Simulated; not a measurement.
Amorphous cells of 8 compositions: the gap between the highest filled and lowest empty level at the zone centre, by PBE and by a single point of HSE06 on the same geometry (PBE, scalar-relativistic without spin-orbit coupling (plane waves to 420 eV, PAW); exact exchange cut at the cells' faces). The networks come from melt-quench runs on the CHGNet potential at compositions and starting densities chosen by hand, with anions pushed apart in the CHGNet dynamics, and DFT then relaxed them. The cells are small and were quenched far faster than real films, so single cells scatter. Defect or tail levels can set these gaps. The rows are the first to finish with both values and no moments.

```csv
cell,PBE gap x (eV),HSE06 gap y (eV)
"A (In24O37Ba, 6.49 g/cm3)",0.54,1.93
"B (In9Ga9Zn9O39Al2, 5.71 g/cm3)",0.56,2.12
"C (In9Ga9Zn9O39Mo, 5.79 g/cm3)",0.70,2.28
"D (In9Ga9Zn9O37Na2, 5.73 g/cm3)",0.82,2.40
"E (In9Ga9Zn9O37Ba, 5.92 g/cm3)",0.82,withheld
"F (In9Ga9Zn9O37Ca, 5.83 g/cm3)",0.96,2.49
"G (In9Ga9Zn9O39B2, 5.61 g/cm3)",1.02,2.61
"H (In9Ga9Zn9O41Nb2, 5.77 g/cm3)",1.14,2.70
```

Problem. Fit a straight line through the 7 full rows and predict the withheld value for E (In9Ga9Zn9O37Ba, 5.92 g/cm3).

Solution. Means: x = 0.820, y = 2.361. Slope = Σ(Δx Δy) / Σ(Δx²) = 0.3694 / 0.3224 = 1.15; the r.m.s. residual is 0.056. Prediction: 2.361 + 1.15 × (0.82 − 0.820) = 2.36. The run gave 2.39, 0.03 above the line.
